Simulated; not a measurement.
Input and output of a self-consistent single point for Al2Cu (I4/mcm, 6 atoms in the cell) (unnamed code).

Method of the run: PBE-D4, PAW files (plane waves; the unnamed code).

```
CELL_PARAMETERS angstrom
     -3.02529     3.02529     2.41379
      3.02529    -3.02529     2.41379
      3.02529     3.02529    -2.41379
ATOMIC_POSITIONS crystal
  Al 0.84139 0.65861 0.50000
  Al 0.15861 0.34139 0.50000
  Al 0.65861 0.15861 0.81722
  Al 0.34139 0.84139 0.18278
  Cu 0.25000 0.25000 0.00000
  Cu 0.75000 0.75000 0.00000
```

Reference input (self-consistent single point, DFT, PBE, plane waves, PAW files): basis.ecutwfc = 420 eV; kpoints.mp_grid.grid = 7 7 7; hamiltonian.xc = pbe; hamiltonian.pseudopotentials = {kind: paw} (an earlier, softer set of the program's PAW files); scf.occupations.method = cold; scf.occupations.width = 0.136 eV. This run's input differs from it in these lines:

```diff
@@ -18,2 +18,3 @@
   xc: pbe
+  dispersion: d4
   pseudopotentials: { paw: { folder: ./paw }, kind: paw }
```

Output, abridged:

```
SCF iter   1: F=—  HF=-15411.135226 eV  |F-HF|=—  |Δ(HF+E_count)|=         —  Δρ=3.59e-1  dr2=8.54e1  ethr=3.10e-3  ⟨swp⟩=7.5  Hψ=5927  notcnv=0
all-band conjugate gradients solve this SCF's bands
preconditioner: auto → Kerker (q_TF=auto, 2.481 Å⁻¹)
SCF iter   2: F=—  HF=-15405.130719 eV  |F-HF|=—  |Δ(HF+E_count)|=    6.00e0  S|Δr|=    0.00e0  Δρ=1.07e-1  dr2=9.87e0  ethr=3.10e-3  ⟨swp⟩=2.3  Hψ=2779  notcnv=0  defer=44
   [... lines left out ...]
SCF iter   7: F=—  HF=-15403.772851 eV  |F-HF|=—  |Δ(HF+E_count)|=   1.99e-4  S|Δr|=    0.00e0  Δρ=1.27e-4  dr2=1.66e-5  ethr=1.54e-6  ⟨swp⟩=2.1  Hψ=1762  notcnv=0  defer=43
SCF iter   8: F=—  HF=-15403.772842 eV  |F-HF|=—  |Δ(HF+E_count)|=   9.17e-6  S|Δr|=    0.00e0  Δρ=1.84e-5  dr2=2.43e-7  ethr=3.31e-8  ⟨swp⟩=2.0  Hψ=2193  notcnv=0  defer=43
SCF iter   9: F=-15403.772843 eV  HF=-15403.772843 eV  |F-HF|=7.21e-9  |Δ(HF+E_count)|=   1.79e-6  S|Δr|=    0.00e0  Δρ=4.94e-6  dr2=1.67e-8  ethr=2.00e-10  ⟨swp⟩=9.1  Hψ=5284  notcnv=0
SCF 1 converged in 9 iterations: F = -15403.772843 eV  dr2 = 1.67e-8
Stability not checked (fill_not_monotonic)
Free energy (F): -15403.772843 eV
Internal energy: -15403.780863 eV  (E = F + TS)
E sigma→0 (E₀):  -15403.775517 eV
Entropy (-TS):   0.008020 eV (1.337 meV/atom)
Fermi energy:    10.444967 eV
--- Forces (eV/Å), atoms counted from 1 ---
  atom   1  Al    -0.05229111     0.05229111     0.00000000
  atom   2  Al     0.05229111    -0.05229111     0.00000000
  atom   3  Al    -0.05229111    -0.05229111     0.00000000
  atom   4  Al     0.05229111     0.05229111     0.00000000
  atom   5  Cu    -0.00000000     0.00000000     0.00000000
  atom   6  Cu    -0.00000000    -0.00000000     0.00000000
--- Stress (GPa, compression-positive) ---
       -3.857310      -0.000000       0.000000
       -0.000000      -3.857310       0.000000
        0.000000       0.000000      -0.786252
  P = ⅓ Tr σ = -2.8336 GPa (-28.336 kbar)
  The stress holds the Pulay correction. Without it, at fixed plane waves, as pw.x and ABINIT print it: P = -2.8840 GPa
```

The run converged in 9 iterations. Against the reference run the pressure goes from 1.37 to -2.83 GPa and the largest force goes from 0.065 to 0.074 eV/Å.

The starting cell comes from a database of computed structures (which also holds hypothetical and non-ambient phases and stackings), without a prior relaxation at this level. Its lattice was rescaled by a random factor within 2.5 % of one. Spin polarisation is off. The unnamed code's pressure includes its estimate of the finite-basis (Pulay) stress.

Keys are those of the unnamed code.
